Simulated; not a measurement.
For SrSnO3 (I4/mcm, No. 140, 10 atoms in the cell; start mp-12867; a measured phase of this formula has another space group), LDA (plane waves, PAW) gives:

```
Item                      Result
------------------  ------------
lattice constant a       5.600 Å
c axis length            8.164 Å
cohesive energy     6.04 eV/atom
band gap                 2.17 eV
```

Task: What does r²SCAN+rVV10 (PAW) give for the same quantities?

Result: 
- lattice constant a: 5.655 Å (goes up by 1.0 %)
- lattice parameter c: 8.206 Å (increases by 0.5 %)
- cohesive energy: 5.36 eV/atom (decreases by 0.68 eV/atom)
- band gap: 2.67 eV (increases by 0.50 eV)

Changes are worked out from the printed values.

Unless a cell is named, each level is at its own relaxed cell (LDA 12.80, r²SCAN+rVV10 13.12 Å³/atom).

Levels without +SOC leave out spin–orbit coupling, which shifts energies and cells of such heavy elements.

Levels without +SOC have no spin–orbit coupling; where heavier elements are present it shifts gaps, mostly down, and can invert bands. Density-functional gaps are differences of (generalised) Kohn–Sham levels.

Caveats: the relaxation could not lower the start's symmetry, so the cell can be a saddle point above a distorted one (LDA, r²SCAN+rVV10). The program's density-functional and Hartree–Fock values are scalar-relativistic unless marked +SOC, with PAW data made under PBE.

A start named mp-… is a Materials Project structure, which need not be a measured phase.

The program is a quantum-chemistry and plane-wave code.
